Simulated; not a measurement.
Step 3 of the relaxation of S on the O site in beta Ga2O3, charge 0: positions (Å) and forces (eV/Å). Computed with PBE, PAW (plane waves to 420 eV). 2×2×2 shifted k-points, no spin polarisation. The relaxation began from host sites, with small random moves. Other starts of this defect can end lower.

```
120
Lattice="12.4550 0.0000 0.0019 0.0000 9.2503 0.0000 -2.7845 0.0000 11.4200" Properties=species:S:1:pos:R:3:forces:R:3 pbc="T T T"
Ga     0.0087     0.0026     4.5472    0.0802    0.0182   -0.0221
Ga     1.5276     1.6312     1.9148   -0.4196    0.2704   -0.0288
Ga     3.3233    -0.0189     3.9194   -0.1997    0.2118    0.1518
Ga     4.8007     1.5586     1.1752    0.1241   -0.2851   -0.0051
Ga     6.2469     1.5414     4.5393   -0.0767   -0.0207   -0.0002
Ga     7.7596     0.0040     1.7909   -0.0037   -0.0368    0.0294
Ga     9.5221     1.5409     3.9149   -0.0288    0.0293   -0.0526
Ga    11.0678     0.0079     1.1899   -0.0859   -0.0595   -0.2535
O     -0.9911     1.5431     4.2417    0.0037    0.0515    0.0088
S      2.2256     0.0137     0.5225    0.4909   -0.1010   -0.2684
O      1.3921     0.0199     3.2720   -0.0958   -0.1022   -0.0225
O      3.4849     1.5856     2.5249    0.0462    0.1994    0.4773
O      2.9604     1.5459     5.0920    0.0115   -0.0653    0.0946
O      5.8168     0.0077     1.4741   -0.0254    0.1042   -0.0048
O      5.2426    -0.0032     4.2569    0.1589   -0.0023    0.0301
O      8.1162     1.5404     0.6248    0.0099    0.0222   -0.0591
O      7.6051     1.5396     3.2249    0.0258    0.0028   -0.0359
O      9.6858    -0.0020     2.4847   -0.0192    0.0111    0.0400
O      9.1747    -0.0006     5.0772   -0.0035   -0.0215    0.0391
O     12.0269     1.5712     1.4790    0.2752   -0.1803    0.0589
Ga    -1.4697    -0.0145     9.9634   -0.3270    0.0269    0.0188
Ga     0.1503     1.5500     7.4819    0.1241   -0.0999    0.0173
Ga     1.9399    -0.0014     9.6080   -0.2149    0.0632    0.1445
Ga     3.4334     1.5446     6.8839   -0.0394   -0.0500    0.0107
Ga     4.8469     1.5494    10.2499   -0.1020   -0.0391    0.0583
Ga     6.3651     0.0021     7.5041    0.0319   -0.0234   -0.0770
Ga     8.1020     1.5478     9.6190    0.0252    0.0079   -0.0101
Ga     9.6462    -0.0042     6.8708   -0.0406    0.0710   -0.1515
O     -2.4065     1.5769     9.8850   -0.3371   -0.2790   -0.1096
O      0.5033     0.0047     6.3217    0.0225   -0.0203   -0.0702
O      0.0008    -0.0172     8.8353    0.0705    0.0930   -0.1663
O      2.0706     1.5386     8.2029    0.0196    0.0277   -0.1098
O      1.5951     1.5578    10.7887    0.1505    0.0448   -0.2906
O      4.4289     0.0011     7.1813   -0.0049   -0.0065   -0.0072
O      3.8564    -0.0007     9.9570    0.1412    0.0233    0.0108
O      6.7225     1.5418     6.3348   -0.0086    0.0027    0.0135
O      6.1974     1.5402     8.9263    0.1085   -0.0086    0.0330
O      8.2920     0.0049     8.1917   -0.0379   -0.0265    0.0381
O      7.7908    -0.0066    10.7937    0.0987    0.1078    0.2388
O     10.6559     1.5385     7.1647   -0.0065   -0.0756   -0.0297
Ga    -0.0053     3.0875     4.5537   -0.1217   -0.0135    0.0516
Ga     1.5287     4.6074     1.7932    0.0795    0.2597   -0.0217
Ga     3.3142     3.0967     3.9551    0.2110   -0.1522   -0.1252
Ga     4.8175     4.6225     1.1781    0.0013    0.0417    0.0322
Ga     6.2514     4.6254     4.5429   -0.0096   -0.0076    0.0088
Ga     7.7621     3.0837     1.7884   -0.0345    0.0050    0.0471
Ga     9.5148     4.6230     3.9219   -0.0274    0.0289   -0.0272
Ga    11.0301     3.0955     1.1709   -0.0884    0.1008   -0.0242
O     -0.9975     4.6258     4.2458    0.0285    0.0042    0.0098
O      1.8764     3.1286     0.6352   -0.1023   -0.1940   -0.2088
O      1.3807     3.1060     3.2672   -0.0957   -0.0436   -0.1522
O      3.4564     4.6289     2.4985   -0.0178   -0.0204    0.0578
O      2.9507     4.6272     5.1081    0.0041   -0.0002    0.0059
O      5.8248     3.0845     1.4678   -0.0188    0.0720   -0.0067
O      5.2533     3.0861     4.2529    0.0635    0.0532    0.0511
O      8.1119     4.6234     0.6246    0.0295    0.0415    0.0229
O      7.6031     4.6294     3.2224    0.0261   -0.0197    0.0036
O      9.6726     3.0881     2.4903    0.0121   -0.0006    0.0155
O      9.1748     3.0847     5.0883    0.0024   -0.0479    0.0238
O     12.0362     4.6321     1.4764   -0.0357   -0.0580    0.0125
Ga    -1.4049     3.0789    10.2425    0.3840    0.1493    0.3444
Ga     0.1401     4.6298     7.5169   -0.0446   -0.0355    0.0427
Ga     1.9040     3.0905     9.6319    0.0373   -0.0275    0.0193
Ga     3.4337     4.6286     6.9014   -0.0112   -0.0554    0.0235
Ga     4.8494     4.6290    10.2498    0.0378   -0.0437   -0.0062
Ga     6.3716     3.0894     7.5011    0.0094   -0.0146   -0.0344
Ga     8.1243     4.6322     9.6273    0.0501   -0.0940   -0.0705
Ga     9.6524     3.0797     6.8847   -0.0531    0.0395    0.0378
O     -2.3831     4.6258     9.9537   -0.1173    0.0221   -0.0194
O      0.4934     3.0950     6.3364    0.0042   -0.0102    0.0200
O     -0.0191     3.0713     8.9360   -0.0575    0.0445    0.0157
O      2.0619     4.6229     8.2045   -0.0188    0.0190    0.0000
O      1.5584     4.6303    10.8011   -0.0093    0.0046   -0.0160
O      4.4295     3.0850     7.1784    0.0346    0.0284    0.0108
O      3.8545     3.0893     9.9531    0.0074    0.0283   -0.0152
O      6.7254     4.6276     6.3370    0.0060   -0.0033   -0.0091
O      6.2116     4.6223     8.9289   -0.0283    0.0122    0.0492
O      8.2859     3.0802     8.1962   -0.0516    0.0687   -0.0501
O      7.7827     3.0843    10.7920   -0.0448    0.0416    0.0467
O     10.6504     4.6241     7.1806    0.0385   -0.0248   -0.0086
Ga    -0.0021     6.1654     4.5446   -0.0655   -0.0123    0.0812
Ga     1.5463     7.5981     1.8737   -0.5104    0.0248    0.2171
Ga     3.3130     6.1540     3.9445    0.1782    0.0700   -0.0567
Ga     4.8455     7.7054     1.1746   -0.4078    0.2281   -0.0018
Ga     6.2484     7.7051     4.5420   -0.0516    0.0091   -0.0505
Ga     7.7703     6.1674     1.8001   -0.1446   -0.0478   -0.0425
Ga     9.5255     7.7059     3.9115   -0.0349    0.0120   -0.0055
Ga    11.0359     6.1691     1.1751   -0.1438   -0.1308   -0.0301
O     -0.9844     7.7106     4.2391   -0.0244   -0.0447   -0.0006
O      1.8697     6.1451     0.6260    0.0702   -0.3122    0.2299
O      1.3795     6.1295     3.2481   -0.0895    0.1574   -0.0975
O      3.4807     7.6780     2.5445    0.2909   -0.2530    0.0635
O      2.9460     7.6979     5.1029   -0.0065    0.0026   -0.0506
O      5.8174     6.1664     1.4673    0.1789   -0.1642    0.0390
O      5.2520     6.1623     4.2489    0.0466   -0.0125    0.0697
O      8.1068     7.7050     0.6267    0.0149    0.0452   -0.0225
O      7.6029     7.7086     3.2216    0.0314    0.0119    0.0021
O      9.6759     6.1635     2.4963    0.0514    0.0200   -0.0225
O      9.1756     6.1683     5.0914    0.0100    0.0097   -0.0200
O     12.0312     7.6913     1.4794    0.2985    0.2104    0.0379
Ga    -1.3796     6.1557    10.2687    0.0059    0.0705   -0.3355
Ga     0.1547     7.7056     7.4872    0.0786    0.0449   -0.1192
Ga     1.9048     6.1715     9.6256    0.0742   -0.0744    0.0518
Ga     3.4367     7.7073     6.8826    0.0181    0.0123    0.0922
Ga     4.8499     7.7055    10.2498   -0.0482   -0.0148    0.0263
Ga     6.3760     6.1673     7.5080   -0.0415   -0.0299   -0.0789
Ga     8.1113     7.7027     9.6351   -0.2314   -0.1063   -0.1228
Ga     9.6543     6.1665     6.8868   -0.0642    0.0136    0.0638
O     -2.4262     7.6557     9.8744    0.1643    0.0798    0.0424
O      0.4941     6.1607     6.3324   -0.0183    0.0112    0.0073
O     -0.0187     6.1676     8.9314   -0.0757    0.0093    0.1061
O      2.0749     7.7032     8.1957   -0.0002   -0.0023   -0.0292
O      1.5827     7.7005    10.7841    0.2294   -0.0835   -0.0491
O      4.4307     6.1647     7.1817    0.0748    0.0395    0.0124
O      3.8543     6.1649     9.9563   -0.0146    0.0193   -0.0325
O      6.7204     7.7083     6.3340    0.0166    0.0270    0.0698
O      6.2022     7.7079     8.9239    0.0933    0.0336    0.0896
O      8.2814     6.1643     8.1975    0.0163   -0.0398   -0.0517
O      7.7617     6.1556    10.8014    0.0091    0.0853    0.0380
O     10.6568     7.7118     7.1625    0.0049   -0.0031   -0.0184
```

The cell's energy here lies 0.18 eV above the relaxed end, reached after 6 steps.
